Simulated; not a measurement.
zinc blende ZnS, (110) cell, strained to Si +1.0% (held in plane at the lattice of Si strained by +1 %): strain +1.52 and +1.44 % in plane, -0.97 % along the normal after relaxing.

```
CELL_PARAMETERS angstrom
      3.90773     0.00000     0.00000
      0.00000     5.52202     0.00000
      0.00000     0.00000     3.81190
ATOMIC_POSITIONS crystal
  Zn 0.00000 0.00191 0.00000
  S  0.50000 0.24809 0.00000
  Zn 0.50000 0.50191 0.50000
  S  0.00000 0.74809 0.50000
```

Levels used, each named beside its values: PBE (plane waves to 420 eV, PAW); r2SCAN (plane waves to 500 eV, PAW); PBE with spin-orbit coupling (plane waves to 420 eV, PAW); HSE06 (plane waves to 420 eV, PAW); HSE06 with spin-orbit coupling (plane waves to 420 eV, PAW). Geometries and values that name no level are of the first. Values not marked SOC have no spin–orbit coupling; PBE gaps are too small against experiment. Its k-point mesh 8×6×8, Fermi–Dirac width 0.01 eV. HSE06 ran on meshes of its own (5×4×5, 4×3×5); its edges and gaps are taken over the mesh and over extra points off it, mostly where PBE has its edges.

All levels ran on one geometry.

| level | mesh | gap (eV) | valence edge over the mean potential (eV) | conduction edge (eV) |
|---|---|---|---|---|
| PBE | 8×6×8 | 1.85 | 2.09 | 3.93 |
| r2SCAN | 8×6×8 | 2.39 | 1.81 | 4.20 |
| HSE06 | 5×4×5 | 3.05 | 1.36 | 4.41 |
| PBE+SOC | 8×6×8 | 1.84 | 2.09 | 3.93 |
| HSE06+SOC | 4×3×5 | 3.04 | 1.38 | 4.41 |
